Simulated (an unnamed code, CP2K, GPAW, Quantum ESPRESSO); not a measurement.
## Code comparison for CoP (P1, 8 atoms in the cell)

Self-consistent single point, at a second geometry (lattice scaled by 0.98). First geometry:

```
CELL_PARAMETERS angstrom
      5.02575     0.00000     0.00000
      0.00000     3.24874     0.00000
      0.00000     0.00000     5.50263
ATOMIC_POSITIONS crystal
  Co 0.49839 0.24659 0.70201
  Co 0.50389 0.75400 0.29939
  Co 0.00013 0.75534 0.19799
  Co 0.99726 0.25939 0.80859
  P  0.69092 0.24333 0.08332
  P  0.30747 0.74795 0.91660
  P  0.81203 0.74301 0.57574
  P  0.18990 0.25039 0.41635
```

Shared settings, as the unnamed code writes them: kpoints.mp_grid.grid = 4 5 3; scf.occupations.method = fermi_dirac; scf.occupations.width = 0.1 eV. Potentials and cutoffs stand in the table.

```
code                                                                                             model  ΔF from the first geometry (meV/atom)  pressure (GPa)  largest force (eV/Å)       cutoff
----------------  ------------------------------------------------------------------------------------  -------------------------------------  --------------  --------------------  -----------
Quantum ESPRESSO                                  LDA (PZ), PSlibrary ultrasoft (LDA) pseudopotentials                                    1.5            8.06                 0.833        55 Ry
unnamed                                                            LDA (PW92), PAW files made with PBE                                   -2.5            7.10                 0.809      default
GPAW                                     LDA (Perdew-Wang 92), GPAW PAW datasets LDA (gpaw-data 1.0.1)                                    5.5            9.28                 0.850       800 eV
CP2K              LDA (Pade form), GPW, DZVP-MOLOPT-SR-GTH basis, GTH-PADE potentials (GTH_POTENTIALS)                                    1.9            8.24                 0.820  grid 600 Ry
```

Size of the force on each atom (eV/Å): Sizes of forces hide their directions.

```json
[
 {"code": "Quantum ESPRESSO", "Co1": "0.731", "Co2": "0.826", "Co3": "0.316", "Co4": "0.680", "P5": "0.473", "P6": "0.111", "P7": "0.833", "P8": "0.314"},
 {"code": "unnamed code", "Co1": "0.695", "Co2": "0.783", "Co3": "0.293", "Co4": "0.659", "P5": "0.455", "P6": "0.101", "P7": "0.809", "P8": "0.308"},
 {"code": "GPAW", "Co1": "0.731", "Co2": "0.833", "Co3": "0.311", "Co4": "0.693", "P5": "0.477", "P6": "0.111", "P7": "0.850", "P8": "0.304"},
 {"code": "CP2K", "Co1": "0.687", "Co2": "0.786", "Co3": "0.292", "Co4": "0.693", "P5": "0.456", "P6": "0.096", "P7": "0.820", "P8": "0.337"}
]
```

On the unnamed code's run: spin polarisation is off, so a magnetic state, if there is one, cannot be reached.

The spread over the programs that give each value: ΔF from the first geometry within 8.0 meV/atom; pressure within 2.18 GPa; largest force within 0.041 eV/Å.

CP2K uses small atom-centred bases, whose incompleteness enters pressures, forces and empty levels differently from a plane-wave cutoff. The unnamed code's pressure is given at a fixed set of plane waves, as the other plane-wave codes print theirs; with its correction for the finite basis it is 7.20 GPa. The same LDA comes in different parametrisations, which differ slightly. In the pressure, GPAW (by 1.22) lies more than 1 GPa from the median of the plane-wave programs.

The shared mesh is coarse (it stands for a supercell whose shortest vector is 16 Å), so the values are not converged in it.

The starting cell comes from a database of computed structures (which also holds hypothetical and non-ambient phases and stackings), without a prior relaxation at this level. Its atoms were displaced at random from the sites of space group no. 62. For this run, on top of that: lattice scaled by 0.98.

Keys are those of the unnamed code.
